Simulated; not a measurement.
A set of cells, compared by their work function (top / bottom face where they differ).

Cell A: a sheet of composition Co3 laid out as a (0001) plane of Co (hcp, P6₃/mmc), 3 atoms, hexagonal cell of 2.49 Å (5.4 Å²), symmetry P-6m2, 4.0 Å thick under 16 Å of vacuum, in-plane vectors held at the crystal's; planes from bottom to top: Co × 3; all atoms within 0.5 Å of the crystal's sites, so no reconstruction; a model cell; spin state with PBE: parallel moments, net moment 5.1 μB a cell, k-point mesh 21×21×1.
```yaml
crystal:
  lattice:
    - [2.49334, 0.00000, 0.00000]
    - [-1.24667, 2.15929, 0.00000]
    - [0.00000, 0.00000, 20.02894]
  atoms:
    - { symbol: Co, position: [0.00000, 0.00000, 0.40107] }
    - { symbol: Co, position: [0.33333, 0.66667, 0.50000] }
    - { symbol: Co, position: [0.00000, 0.00000, 0.59893] }
```

Cell B: a sheet of composition Co3H laid out as a (0001) plane of Co (hcp, P6₃/mmc), 4 atoms, hexagonal cell of 2.49 Å (5.4 Å²), symmetry P3m1, 4.9 Å thick under 16 Å of vacuum, in-plane vectors held at the crystal's; planes from bottom to top: Co × 3 | H; added, foreign or displaced atoms, above the top plane: H bound to 3 Co at 1.70 Å; a model cell; spin state with PBE: parallel moments, net moment 4.6 μB a cell, k-point mesh 21×21×1.
```
CELL_PARAMETERS angstrom
      2.49334     0.00000     0.00000
     -1.24667     2.15929     0.00000
      0.00000     0.00000    20.96935
ATOMIC_POSITIONS crystal
  Co 0.00000 0.00000 0.38393
  Co 0.33333 0.66667 0.47726
  Co 0.00000 0.00000 0.57363
  H  0.66667 0.33333 0.61640
```

Cell C: a slab of Co (hcp, P6₃/mmc) cut along (0001), 4 atoms, hexagonal cell of 2.49 Å (5.4 Å²), symmetry P3m1, 5.2 Å thick under 16 Å of vacuum, in-plane vectors held at the crystal's; planes from bottom to top: Co × 3 | O; added, foreign or displaced atoms, above the top plane: O bound to 3 Co at 1.78 Å; spin state with PBE: parallel moments, net moment 3.7 μB a cell, k-point mesh 21×21×1.
```
CELL_PARAMETERS angstrom
      2.49334     0.00000     0.00000
     -1.24667     2.15929     0.00000
      0.00000     0.00000    21.13764
ATOMIC_POSITIONS crystal
  Co 0.00000 0.00000 0.37777
  Co 0.33333 0.66667 0.47002
  Co 0.00000 0.00000 0.57271
  O  0.66667 0.33333 0.62235
```

Computed with an electronic-structure code (plane waves, PAW), the program's default PAW set, cutoff 420 eV. The structures are at rest with PBE, within the held lattices. Neutral cells; Fermi-Dirac smearing of at most 0.10 eV in the solids, energies taken to zero width. The d electrons get no Hubbard U. Spin states are those reached from the starting moments, not proven ground states. A dipole correction acts across the vacuum; the films are only three Co planes thick, with no correction for thickness. A dispersion term ran beside these levels; it doesn't touch the electrons. Vacuum level less Fermi level; the slabs are metallic.

Question: What does PBE give for the work function (top / bottom face where they differ) of each cell (eV)?

Answer: 
| cell | PBE |
|---|---|
| A | 4.98 |
| B | 4.84 / 4.94 |
| C | 6.77 / 5.04 |

With PBE the top face's value is lowest for B and highest for C.

The program is a first-principles code.
